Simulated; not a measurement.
Results of r²SCAN+rVV10 (PAW) for K2PtCl6 (Fm-3m, No. 225, 9 atoms in the cell; start COD 2105524).

Run with plane-wave cutoff 560 eV, 6×6×6 k mesh, Fermi–Dirac smearing 0.01 eV, scalar-relativistic PAW data made under PBE.

Cell (relaxed at this level):

K2PtCl6 has the cubic space group Fm-3m (No. 225), Pearson symbol cF36. Conventional cell: a = b = c = 9.6609 Å, α = β = γ = 90.00°. Pt on 4a is coordinated by 6 Cl at 2.326 Å (octahedral). K on 8c has 12 Cl at 3.417 Å (cuboctahedral). Cl on 24e is coordinated by 1 Pt at 2.326 Å and 4 K at 3.417 Å (square pyramidal). (Neighbours: up to the widest gap in distance over summed covalent radii, below 1.35, at either atom; cation-cation and far metal-metal contacts left out.)
(The calculation used a cell of 9 atoms; values per cell refer to that cell.)

**Question.** Predict the band gap and Γ–Γ gap.

**Answer.** 
* **band gap**: 1.95 eV
* **Γ–Γ gap**: 3.26 eV

Note: the relaxation could not lower the start's symmetry, so a distorted cell can lie lower.

Spin–orbit coupling is not included.

The computed numbers hold no vibrational or temperature effects.
